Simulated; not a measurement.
Consider the energy of the reaction between neutral defects in Si (diamond, Fd-3m). Reaction: cell B + Si (diamond) → cell A. The sign is products less reactants.

Cell A: a supercell of 64 sites of Si (diamond, Fd-3m) with Mg off the lattice sites (10 Si at 2.52–2.78 Å); spin state with PBE: run without spin, k-point mesh 2×2×2.
```xyz
65
Lattice="10.9400 0.0000 0.0000 0.0000 10.9400 0.0000 0.0000 0.0000 10.9400" Properties=species:S:1:pos:R:3 pbc="T T T"
Si     0.0010    -0.0010    -0.0010
Si     9.6405     6.9055     1.2995
Si     0.0176     8.2225     2.7456
Si     9.5779     9.5725     9.5725
Si     2.7174    -0.0176     2.7456
Si     1.3675     6.8429     9.5725
Si     2.7340     8.2060    -0.0010
Si     1.3675     9.5725     1.3621
Si     0.0176    -0.0176     5.4594
Si     9.5754     6.8404     6.8404
Si     0.0010     8.2060     8.2060
Si     9.5720     9.5725     4.1025
Si     2.7340    -0.0010     8.2060
Si     1.3675     6.8370     4.1025
Si     2.7174     8.2225     5.4594
Si     1.3675     9.5725     6.8429
Si     0.0176     5.4594    -0.0176
Si     9.5754     1.3646     1.3646
Si     0.0096     2.7232     2.7232
Si     9.5720     4.1025     9.5725
Si     2.7254     5.4817     2.7232
Si     1.3675     1.3621     9.5725
Si     2.7174     2.7456    -0.0176
Si     1.3675     4.1025     1.3680
Si     0.0096     5.4817     5.4817
Si     9.6405     1.2995     6.9055
Si     0.0176     2.7456     8.2225
Si     9.6187     4.1025     4.1025
Si     2.7174     5.4594     8.2225
Si     1.3675     1.3680     4.1025
Si     2.7254     2.7232     5.4817
Si     1.3675     4.1025     6.8370
Si     5.4806    -0.0176    -0.0176
Si     4.0996     6.8404     1.3646
Si     5.4582     8.2145     2.7232
Si     4.0971     9.5725     9.5725
Si     8.2167    -0.0096     2.7232
Si     6.8375     6.8370     9.5725
Si     8.1943     8.2225    -0.0176
Si     6.8375     9.5725     1.3680
Si     5.4582    -0.0096     5.4817
Si     4.0345     6.9055     6.9055
Si     5.4806     8.2225     8.2225
Si     4.1030     9.5725     4.1025
Si     8.1943    -0.0176     8.2225
Si     6.8375     6.8837     4.1025
Si     8.2167     8.2145     5.4817
Si     6.8375     9.5725     6.8370
Si     5.4582     5.4817    -0.0096
Si     4.0345     1.2995     1.2995
Si     5.3854     2.6504     2.6504
Si     4.1030     4.1025     9.5725
Si     8.2896     5.5546     2.6504
Si     6.8375     1.3680     9.5725
Si     8.2167     2.7232    -0.0096
Si     6.8375     4.1025     1.3213
Si     5.3854     5.5546     5.5546
Si     4.0996     1.3646     6.8404
Si     5.4582     2.7232     8.2145
Si     4.0563     4.1025     4.1025
Si     8.2167     5.4817     8.2145
Si     6.8375     1.3213     4.1025
Si     8.2896     2.6504     5.5546
Si     6.8375     4.1025     6.8837
Mg     6.8375     4.1025     4.1025
```

Cell B: a supercell of 64 sites of Si (diamond, Fd-3m) with Mg on a Si site (4 Si at 2.54 Å); spin state with PBE: run without spin, k-point mesh 2×2×2.
```yaml
crystal:
  lattice:
    - [10.93998, 0.00000, 0.00000]
    - [0.00000, 10.93998, 0.00000]
    - [0.00000, 0.00000, 10.93998]
  atoms:
    - { symbol: Si, position: [0.00000, 0.00000, 0.00000] }
    - { symbol: Si, position: [0.87612, 0.62476, 0.12388] }
    - { symbol: Si, position: [0.99982, 0.74964, 0.25036] }
    - { symbol: Si, position: [0.87466, 0.87466, 0.87466] }
    - { symbol: Si, position: [0.25036, 0.00018, 0.25036] }
    - { symbol: Si, position: [0.12388, 0.62476, 0.87612] }
    - { symbol: Si, position: [0.25036, 0.74964, 0.99982] }
    - { symbol: Si, position: [0.12534, 0.87466, 0.12534] }
    - { symbol: Si, position: [0.00000, 0.00000, 0.50000] }
    - { symbol: Si, position: [0.87475, 0.62472, 0.62472] }
    - { symbol: Si, position: [0.00018, 0.74964, 0.74964] }
    - { symbol: Si, position: [0.87612, 0.87612, 0.37524] }
    - { symbol: Si, position: [0.25036, 0.99982, 0.74964] }
    - { symbol: Si, position: [0.12525, 0.62472, 0.37528] }
    - { symbol: Si, position: [0.24836, 0.75164, 0.50023] }
    - { symbol: Si, position: [0.12388, 0.87612, 0.62476] }
    - { symbol: Si, position: [0.00000, 0.50000, 0.00000] }
    - { symbol: Si, position: [0.87466, 0.12534, 0.12534] }
    - { symbol: Si, position: [0.00018, 0.25036, 0.25036] }
    - { symbol: Si, position: [0.87612, 0.37524, 0.87612] }
    - { symbol: Si, position: [0.24836, 0.49977, 0.24836] }
    - { symbol: Si, position: [0.12534, 0.12534, 0.87466] }
    - { symbol: Si, position: [0.25036, 0.25036, 0.00018] }
    - { symbol: Si, position: [0.12388, 0.37524, 0.12388] }
    - { symbol: Si, position: [0.00000, 0.50000, 0.50000] }
    - { symbol: Si, position: [0.87612, 0.12388, 0.62476] }
    - { symbol: Si, position: [0.99982, 0.25036, 0.74964] }
    - { symbol: Si, position: [0.87475, 0.37528, 0.37528] }
    - { symbol: Si, position: [0.24836, 0.50023, 0.75164] }
    - { symbol: Si, position: [0.12388, 0.12388, 0.37524] }
    - { symbol: Si, position: [0.24836, 0.24836, 0.49977] }
    - { symbol: Si, position: [0.12525, 0.37528, 0.62472] }
    - { symbol: Si, position: [0.50000, 0.00000, 0.00000] }
    - { symbol: Si, position: [0.37528, 0.62472, 0.12525] }
    - { symbol: Si, position: [0.50023, 0.75164, 0.24836] }
    - { symbol: Si, position: [0.37524, 0.87612, 0.87612] }
    - { symbol: Si, position: [0.74964, 0.99982, 0.25036] }
    - { symbol: Si, position: [0.62472, 0.62472, 0.87475] }
    - { symbol: Si, position: [0.74964, 0.74964, 0.00018] }
    - { symbol: Si, position: [0.62476, 0.87612, 0.12388] }
    - { symbol: Si, position: [0.50000, 0.00000, 0.50000] }
    - { symbol: Si, position: [0.36594, 0.63406, 0.63406] }
    - { symbol: Si, position: [0.49977, 0.75164, 0.75164] }
    - { symbol: Si, position: [0.37528, 0.87475, 0.37528] }
    - { symbol: Si, position: [0.74964, 0.00018, 0.74964] }
    - { symbol: Si, position: [0.63406, 0.63406, 0.36594] }
    - { symbol: Si, position: [0.75164, 0.75164, 0.49977] }
    - { symbol: Si, position: [0.62472, 0.87475, 0.62472] }
    - { symbol: Si, position: [0.50000, 0.50000, 0.00000] }
    - { symbol: Si, position: [0.37524, 0.12388, 0.12388] }
    - { symbol: Si, position: [0.49977, 0.24836, 0.24836] }
    - { symbol: Si, position: [0.37528, 0.37528, 0.87475] }
    - { symbol: Si, position: [0.75164, 0.50023, 0.24836] }
    - { symbol: Si, position: [0.62476, 0.12388, 0.87612] }
    - { symbol: Si, position: [0.74964, 0.25036, 0.99982] }
    - { symbol: Si, position: [0.62472, 0.37528, 0.12525] }
    - { symbol: Mg, position: [0.50000, 0.50000, 0.50000] }
    - { symbol: Si, position: [0.37528, 0.12525, 0.62472] }
    - { symbol: Si, position: [0.50023, 0.24836, 0.75164] }
    - { symbol: Si, position: [0.36594, 0.36594, 0.36594] }
    - { symbol: Si, position: [0.75164, 0.49977, 0.75164] }
    - { symbol: Si, position: [0.62472, 0.12525, 0.37528] }
    - { symbol: Si, position: [0.75164, 0.24836, 0.50023] }
    - { symbol: Si, position: [0.63406, 0.36594, 0.63406] }
```

Reference: Si (diamond, Fd-3m), 64 atoms in the cell, the relaxed perfect crystal repeated, atoms not moved again, k-point mesh 2×2×2 on the run's own vectors.

Plane-wave PAW calculations with the program, its default PAW set, cutoff 420 eV. The structures are at rest with PBE, within the held lattices; other levels are single points on them. Some cells are metallic or hold partly filled levels, where a hybrid on a coarse mesh is less sure. Neutral cells; Fermi-Dirac smearing of at most 0.05 eV in the solids, energies taken to zero width. The lattices are those relaxed with PBE, so at other levels the solids can be strained, which adds to the spread. Larger cells are relaxed from a start prepared with the learned potential CHGNet till forces fall under 0.03 eV/Å, which some starts already meet. A dispersion term (D3(BJ), or D4 for r2SCAN) was computed beside these levels and is taken off wherever the name lacks it. Nuclei at rest; no vibrational terms. The structures are the rest points that the relaxations reached, not proven lowest. Values are for these cell sizes.

### Question
Predict the value from PBE.

### Answer
-0.49 eV, for cell B + Si (diamond) → cell A.

### Question
What do the other levels give, and how wide is the spread?

### Answer
```json
[
 {"Functional": "HSE06", "value (eV)": "-0.65", "less PBE": "-0.16"}
]
```

The levels shown span 0.16 eV, from HSE06 (-0.65) to PBE (-0.49).
